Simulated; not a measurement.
GaN under load (space group Cmc2_1), PBE with spin-orbit coupling, rigid bands. Condition of this run: uniaxial stress along a of 8 GPa (compression positive) (the target of the relaxation). Band gap 1.85 eV, N_c = 2.05e18 cm⁻³ and N_v = 3.26e19 cm⁻³ at 300 K, conductivity masses along y (a = (3.10, 0.00, 0.00) Å; b = (-1.55, 2.78, 0.00) Å; c = (0.00, 0.00, 5.21) Å) of 0.195 mₑ (electrons) and 2.40 mₑ (holes). Take k_BT = 0.02585 eV.

Find the intrinsic carrier density and the intrinsic Fermi level.

n_i = √(N_c N_v) exp(−E_g/2k_BT) = 8.17e18 × exp(−35.78) = 2.4e3 cm⁻³. The level lies (k_BT/2) ln(N_v/N_c) = 36 meV from mid-gap (positive towards the conduction band). Each 0.1 eV added to the gap lowers n_i by a factor of 6.9.

What thermal injection velocity √(2k_BT/πm) limits a ballistic channel along the direction named?

1.22e7 cm/s for electrons and 3.47e6 cm/s for holes, a ratio of √(m_h/m_e) = 3.51, for dilute carriers.

Rigid bands with the computed gap, which PBE puts far too low for GaN, so the real n_i is many orders of magnitude smaller; masses take one relaxation time for all states. Geometry: cell and atoms relaxed with PBEsol.
